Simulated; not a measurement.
A structure of WSSe on WSSe on WSSe on WSSe (WSSe trigonal-prismatic (1H); facing atoms over hollows or bridges) off equilibrium:

```yaml
crystal:
  lattice:
    - [3.22148, 0.00000, 0.00000]
    - [-1.61074, 2.78989, 0.00000]
    - [0.00000, 0.00000, 40.30000]
  atoms:
    - { symbol: S, position: [0.66667, 0.33333, 0.22333] }
    - { symbol: W, position: [0.33333, 0.66666, 0.26129] }
    - { symbol: Se, position: [0.66667, 0.33333, 0.30397] }
    - { symbol: S, position: [0.33333, 0.66666, 0.38089] }
    - { symbol: W, position: [0.66667, 0.33333, 0.41886] }
    - { symbol: Se, position: [0.33333, 0.66666, 0.46154] }
    - { symbol: S, position: [0.66667, 0.33333, 0.53846] }
    - { symbol: W, position: [0.33333, 0.66666, 0.57643] }
    - { symbol: Se, position: [0.66667, 0.33333, 0.61911] }
    - { symbol: S, position: [0.33333, 0.66666, 0.69603] }
    - { symbol: W, position: [0.66667, 0.33333, 0.73400] }
    - { symbol: Se, position: [0.33333, 0.66666, 0.77667] }
```

Calculation: PBE+D3(BJ) (plane waves to 420 eV, PAW). No spin–orbit coupling. Its k-point mesh 12×12×1, Fermi–Dirac width 0.01 eV. A dipole correction is on.

Q: What forces act on the atoms (eV/Å, in the order given)?

A: 
```
atom     Fx     Fy      Fz
----  -----  -----  ------
S1    0.000  0.000  -0.196
W2    0.000  0.000   0.244
Se3   0.000  0.000   0.015
S4    0.000  0.000  -0.202
W5    0.000  0.000   0.196
Se6   0.000  0.000   0.005
S7    0.000  0.000  -0.206
W8    0.000  0.000   0.200
Se9   0.000  0.000   0.004
S10   0.000  0.000  -0.223
W11   0.000  0.000   0.173
Se12  0.000  0.000  -0.011
```
